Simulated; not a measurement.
## A computed series for Sn: alloy series

Consider Sn in the diamond structure (space group Fd-3m, No. 227; a = 6.540 Å).

The other end (x = 1) is Ge in the diamond structure (space group Fd-3m, No. 227): 22.86 Å³/atom, gap zero.

Ge replaces a fraction x of Sn; each row is one arrangement (x, atoms in the cell, starting space group or random), fully relaxed.

Level of theory: PBEsol (plane waves to 420 eV, PAW, spin-orbit coupling left out).

Candidates:
(a) x(Ge) = 0.5, 8 atoms, R-3m
(b) x(Ge) = 0.333, 6 atoms, P-3m1
(c) x(Ge) = 0.75, 8 atoms, Pmmn

Before the change:

- Volume per atom = 34.97 Å³

Q: Order them by volume per atom, lowest first.

A: (c) x(Ge) = 0.75, 8 atoms, Pmmn (25.65 Å³), (a) x(Ge) = 0.5, 8 atoms, R-3m (28.62 Å³), (b) x(Ge) = 0.333, 6 atoms, P-3m1 (30.71 Å³)

These are small ordered cells, not random alloys; other orderings at the same x differ. No phonon test of stability was made. The final runs are not spin-polarised. The zero or small gap of SnGe, Ge and Sn2Ge can change with the level of theory.

The program is a first-principles code.
